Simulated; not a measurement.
The parent structure is KZnF₃ in the cubic perovskite structure (space group Pm-3m, No. 221).

```yaml
crystal:
  lattice:
    - [4.05228, 0.00000, 0.00000]
    - [0.00000, 4.05228, 0.00000]
    - [0.00000, 0.00000, 4.05228]
  atoms:
    - { symbol: K, position: [0.00000, 0.00000, 0.00000] }
    - { symbol: Zn, position: [0.50000, 0.50000, 0.50000] }
    - { symbol: F, position: [0.50000, 0.00000, 0.50000] }
    - { symbol: F, position: [0.00000, 0.50000, 0.50000] }
    - { symbol: F, position: [0.50000, 0.50000, 0.00000] }
```

Cartesian axes are those of the cell as printed.

Calculations: PBEsol, no SOC.

Base values:

```
Item        Result
--------  --------
Pressure  0.01 GPa
```

One thing is altered: tensor shear ε_xy = +0.67 % (engineering shear γ = 0.0134), atoms relaxed at fixed cell.

### Question
Predict the new pressure.

### Answer
The pressure (mean of the normal stresses, compression positive) remains 0.01 GPa.

The cells carry an imposed strain or load. Stability against distortions was not tested. Many cubic perovskites are stable only at high temperature; tilts and polar distortions were not tested.
